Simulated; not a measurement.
Consider this model of molten In9Ga9Zn9O36H4. The frame is taken from the liquid, at a set temperature of 2300 K (mean kinetic temperature of the stretch 2287 K), run with the CHGNet potential and a short-range wall. O atoms were pushed apart under 1.9 Å during the dynamics, to hinder bonds among them. The volume is set by the preparation, not predicted. It is a model cell: composition and starting density were chosen by hand, and all elements were melted together. Formal charges leave 4 electrons over. The stretch lasted under a few ps.

```
CELL_PARAMETERS angstrom
      9.34170     0.00000     0.00000
      0.00000     9.34170     0.00000
      0.00000     0.00000     9.34170
ATOMIC_POSITIONS crystal
  In 0.59552 0.09211 0.51233
  In 0.16960 0.73891 0.22446
  In 0.40428 0.59972 0.55360
  In 0.81730 0.29216 0.83539
  In 0.62943 0.17579 0.15426
  In 0.55123 0.93620 0.84511
  In 0.12911 0.55226 0.89061
  In 0.05459 0.59054 0.56513
  In 0.61149 0.48414 0.20951
  Ga 0.34446 0.90458 0.51913
  Ga 0.13850 0.24281 0.80032
  Ga 0.28162 0.30317 0.41616
  Ga 0.71627 0.75867 0.48662
  Ga 0.01196 0.94419 0.54221
  Ga 0.99543 0.32360 0.17505
  Ga 0.95083 0.23388 0.46265
  Ga 0.43969 0.37161 0.75930
  Ga 0.88376 0.87816 0.23521
  Zn 0.31667 0.08559 0.20533
  Zn 0.67316 0.43038 0.56746
  Zn 0.81798 0.55932 0.02808
  Zn 0.76025 0.64807 0.71907
  Zn 0.22012 0.95035 0.87249
  Zn 0.42177 0.62161 0.92975
  Zn 0.00083 0.03565 0.08899
  Zn 0.25718 0.45083 0.19672
  Zn 0.54891 0.80466 0.17460
  O  0.32913 0.33374 0.90491
  O  0.61524 0.29800 0.36800
  O  0.73290 0.90327 0.34357
  O  0.83712 0.09415 0.54545
  O  0.89157 0.50820 0.82316
  O  0.62436 0.36669 0.03397
  O  0.04132 0.97078 0.31077
  O  0.62392 0.55326 0.42877
  O  0.61918 0.27215 0.67570
  O  0.73239 0.79959 0.84020
  O  0.15258 0.81862 0.51849
  O  0.88097 0.80192 0.57577
  O  0.53825 0.82350 0.58739
  O  0.21117 0.49992 0.39168
  O  0.04568 0.05051 0.72157
  O  0.34646 0.96055 0.71798
  O  0.07665 0.49560 0.10127
  O  0.01538 0.82399 0.07364
  O  0.37708 0.85490 0.32234
  O  0.83961 0.43813 0.26400
  O  0.23380 0.58457 0.68128
  O  0.25964 0.71665 0.97909
  O  0.40032 0.28638 0.23420
  O  0.76663 0.05807 0.85630
  O  0.05977 0.34886 0.63905
  O  0.32216 0.12202 0.44998
  O  0.19617 0.10623 0.01681
  O  0.53006 0.57549 0.78649
  O  0.07773 0.24486 0.31653
  O  0.54881 0.00231 0.07221
  O  0.98470 0.66750 0.33682
  O  0.00448 0.26205 0.96103
  O  0.84818 0.16895 0.13048
  O  0.40649 0.35602 0.55896
  O  0.40007 0.59289 0.16300
  O  0.74733 0.73177 0.17868
  H  0.94445 0.60068 0.26318
  H  0.80927 0.77963 0.92159
  H  0.49936 0.27920 0.37275
  H  0.85122 0.03488 0.80648
```

All values below come from PBE, scalar-relativistic without spin-orbit coupling (plane waves to 420 eV, PAW). Sampling: the zone centre alone; Fermi-Dirac width 0.1 eV; no spin polarisation.

**Question.** What static pressure (without the ions' kinetic part) does the frame have on this sampling and cutoff?

**Answer.** 3.45 GPa

**Question.** Predict the force on each atom.

**Answer.** 
| atom | Fx | Fy | Fz |
|---|---|---|---|
| In1 | 1.03 | 0.18 | 0.05 |
| In2 | 1.23 | 1.27 | 0.16 |
| In3 | 1.31 | 0.04 | -1.48 |
| In4 | -1.15 | -1.91 | 0.48 |
| In5 | 1.33 | 1.18 | 0.53 |
| In6 | 0.51 | 0.82 | -0.39 |
| In7 | -0.20 | 0.00 | -0.05 |
| In8 | -1.53 | 0.16 | -2.68 |
| In9 | -0.37 | 1.41 | 2.34 |
| Ga10 | -1.26 | 1.27 | -0.28 |
| Ga11 | -0.55 | -1.69 | 0.83 |
| Ga12 | -1.62 | 1.03 | 0.45 |
| Ga13 | -1.85 | 0.44 | -2.34 |
| Ga14 | -0.78 | 2.35 | 0.22 |
| Ga15 | -4.70 | 1.57 | -3.90 |
| Ga16 | -0.61 | 0.23 | 1.81 |
| Ga17 | 2.20 | -0.36 | -1.36 |
| Ga18 | 0.79 | -2.36 | -0.06 |
| Zn19 | -0.47 | -0.44 | -0.39 |
| Zn20 | 1.11 | -1.15 | -0.25 |
| Zn21 | 0.43 | 0.46 | 0.90 |
| Zn22 | 0.43 | -1.39 | 0.18 |
| Zn23 | -1.16 | 0.07 | 0.56 |
| Zn24 | -0.27 | 0.50 | 2.64 |
| Zn25 | 1.43 | 1.31 | -1.55 |
| Zn26 | 1.19 | -0.25 | -1.48 |
| Zn27 | -0.36 | 0.80 | 1.05 |
| O28 | -2.33 | 0.07 | -0.68 |
| O29 | -1.42 | -2.53 | 0.48 |
| O30 | -3.17 | 1.30 | 2.51 |
| O31 | 0.74 | 1.20 | -1.05 |
| O32 | -0.12 | 1.45 | 1.28 |
| O33 | 0.92 | -0.30 | -2.55 |
| O34 | 0.12 | -0.02 | 0.99 |
| O35 | -1.09 | 4.15 | 0.07 |
| O36 | 0.67 | 0.13 | 2.60 |
| O37 | 1.86 | -1.19 | 2.81 |
| O38 | 2.75 | -1.28 | 0.19 |
| O39 | -0.08 | -1.94 | 1.51 |
| O40 | 0.51 | -0.73 | -0.62 |
| O41 | 0.82 | 0.21 | 1.29 |
| O42 | 1.39 | 0.43 | 0.75 |
| O43 | 1.37 | 0.22 | 0.74 |
| O44 | 0.59 | 0.64 | -0.14 |
| O45 | -0.92 | 0.13 | -0.41 |
| O46 | -0.36 | -0.36 | -1.22 |
| O47 | 0.76 | -0.29 | -1.07 |
| O48 | -0.20 | 0.05 | 2.69 |
| O49 | -1.55 | 1.51 | -0.71 |
| O50 | -1.86 | 0.12 | -0.22 |
| O51 | -2.26 | 2.36 | 1.08 |
| O52 | -0.65 | -0.67 | -0.86 |
| O53 | 0.59 | -3.67 | 0.04 |
| O54 | 0.78 | -2.17 | 0.97 |
| O55 | 0.96 | -2.17 | -2.83 |
| O56 | 2.72 | -0.91 | 2.96 |
| O57 | -1.77 | -2.43 | -0.90 |
| O58 | 0.02 | 0.49 | -0.34 |
| O59 | 0.29 | 1.17 | -2.14 |
| O60 | 0.17 | -0.72 | 1.25 |
| O61 | 0.05 | 2.11 | 1.43 |
| O62 | 2.46 | 0.47 | -0.33 |
| O63 | -1.25 | -3.05 | -3.06 |
| H64 | -0.27 | -0.53 | 1.22 |
| H65 | -1.96 | 1.40 | -1.47 |
| H66 | 2.90 | 0.89 | -0.81 |
| H67 | 1.71 | -1.09 | -1.42 |
(forces in eV/Å)
